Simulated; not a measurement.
## What biaxial strain −2.97 %, plane normal [001], relaxed out of plane does to BeSe

Take BeSe in the zinc blende structure (space group F-43m, No. 216; a = 5.1778 Å) as the base. Axes: x, y, z lie along the cube axes.

It is then changed as follows: compressive biaxial strain of 2.97 % in the plane normal to [001], as in epitaxy on a mismatched substrate; the out-of-plane cell vector and the atoms relax.

Level of theory: plane-wave PAW DFT at the PBE level (unnamed code 420 eV), without spin-orbit coupling. Settings: 11×11×11 k-points, 0.05 eV Fermi–Dirac smearing.

```tsv
quantity	base	changed	shift
volume per atom	17.35 Å³	16.70 Å³	-0.65 Å³
space group	F-43m (No. 216)	I-4m2 (No. 119)	–
energy relative to the base (free energy F)	0 meV/atom	+14 meV/atom	+14 meV/atom
pressure (mean of the normal stresses, compression positive)	0.00 GPa	3.07 GPa	+3.07 GPa
band gap	2.67 eV	2.37 eV	-0.306 eV
gap character	–	indirect, Γ → X	–
smallest direct gap	4.22 eV	4.38 eV	+0.16 eV
electron mass	0.90 mₑ along k, 0.27 mₑ across (at X)	0.84 mₑ along k, 0.27 mₑ across (at X)	–
valence-band top at Γ (three highest levels, from the VBM)	0.00, 0.00, 0.00 eV	0.00, 0.00, -0.32 eV	–
valley order (the lowest conduction-band minima on the path, energy above the VBM, named in the base's zone)	X along ⟨100⟩ 2.67 eV	X along [010] 2.37 eV; X along [001] 2.75 eV	–
out-of-plane strain	–	+2.23 %	–
ratio −ε⊥/ε∥	–	0.75	–
```

Masses are band curvatures over ±0.01 Å⁻¹ around the edge. Along k means along the line from Γ to the band edge. Whether these cells are dynamically stable was not tested. k-point labels follow each cell's own Brillouin zone.
